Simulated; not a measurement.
Consider the following.

A slab with vacuum along the third vector:

```yaml
crystal:
  lattice:
    - [3.09713, 0.00000, 0.00000]
    - [0.00000, 3.09713, 0.00000]
    - [0.00000, 0.00000, 27.00000]
  atoms:
    - { symbol: C, position: [0.00000, 0.50000, 0.30332] }
    - { symbol: Si, position: [0.50000, 0.50000, 0.33735] }
    - { symbol: C, position: [0.50000, 0.00000, 0.37895] }
    - { symbol: Si, position: [0.00000, 0.00000, 0.41869] }
    - { symbol: C, position: [0.00000, 0.50000, 0.45947] }
    - { symbol: Si, position: [0.50000, 0.50000, 0.50000] }
    - { symbol: C, position: [0.50000, 0.00000, 0.54053] }
    - { symbol: Si, position: [0.00000, 0.00000, 0.58131] }
    - { symbol: C, position: [0.00000, 0.50000, 0.62105] }
    - { symbol: Si, position: [0.50000, 0.50000, 0.66265] }
    - { symbol: C, position: [0.50000, 0.00000, 0.69668] }
```

Slab: 11 atoms, C6Si5, 11.0 Å thick at the start; k 8x8x1, smearing 0.025 eV, dipole-corrected; all atoms relaxed; held to the start's symmetry, so lower structures may exist; no spin (no spin-polarised run to compare, though such a face may carry moments), no spin-orbit, no U. The slab shows no gap on its mesh.

Task: What work function of the top face does PBE give?

Result: 7.00 eV

Task: What is the computed ionisation potential (bulk valence edge below the top vacuum level) (PBE)?

Result: 7.31 eV
